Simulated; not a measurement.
# Report: hexagonal-diamond Si (P6_3/mmc), biaxial stress in the basal plane

Cell and atoms are relaxed with PBEsol to each stress (compression positive); bands and masses by PBEsol with spin-orbit coupling, rigid bands (plane waves, PAW). Strains are changes of length against the unloaded cell.

```cif
data_Si4
_chemical_formula_sum 'Si4'
_space_group_name_H-M_alt 'P 1'
_space_group_IT_number 1
_cell_length_a 3.82497
_cell_length_b 3.82497
_cell_length_c 6.32371
_cell_angle_alpha 90.000
_cell_angle_beta 90.000
_cell_angle_gamma 120.000
loop_
_space_group_symop_operation_xyz
  'x, y, z'
loop_
_atom_site_label
_atom_site_type_symbol
_atom_site_fract_x
_atom_site_fract_y
_atom_site_fract_z
_atom_site_occupancy
Si1 Si 0.33333 0.66667 0.06299 1
Si2 Si 0.66667 0.33333 0.93701 1
Si3 Si 0.66667 0.33333 0.56299 1
Si4 Si 0.33333 0.66667 0.43701 1
```

```csv
stress (GPa),strain c (%),strain basal x (%),gap (eV),mₑ* c,mₑ* basal x,mₕ* c,mₕ* basal x
-2.00,-0.33,0.91,0.272,1.13,0.20,0.58,0.41
0,0,0,0.280,1.14,0.199,0.59,0.40
1.00,0.16,-0.44,0.281,1.15,0.198,0.60,0.39
2.00,0.33,-0.86,0.281,1.16,0.197,0.60,0.39
```

c is the normal of the loaded plane; basal y strains as basal x. Masses are conductivity masses at 300 K in electron masses.

Task: From the two loads next to zero, find the biaxial modulus and the ratio of out-of-plane to in-plane strain.

Result: Between -2.00 and 1.00 GPa the strain along basal x changes by -1.35 % and that along c by 0.49 %. The modulus is 3.00/0.0135 = 220 GPa and the ratio of the strains -0.36 (PBEsol, atoms relaxed).

Task: How fast does the gap move on either side of zero load?

Result: Under tension, (0.272 − 0.280) eV over -2.00 GPa = 4 meV/GPa, or about -0.9 eV per unit strain; under compression, (0.281 − 0.280) eV over 2.00 GPa = 1 meV/GPa, or about -0.1 eV per unit strain. The two slopes part by 3 meV/GPa; gaps are resolved to about 0.01 eV, which allows 10 meV/GPa, so these rows don't tell them apart.

Masses are those of dilute carriers in rigid bands with one relaxation time, without polarons. Third decimals of gaps are kept for the arithmetic. Every relaxation keeps the hexagonal-diamond phase (space group P6_3/mmc under this load), so a transition, a distortion that breaks the symmetry or fracture can't show.

Si (P6_3/mmc) is not the form stable at room temperature and pressure; it is a metastable, high-pressure, high- or low-temperature or hypothetical form.
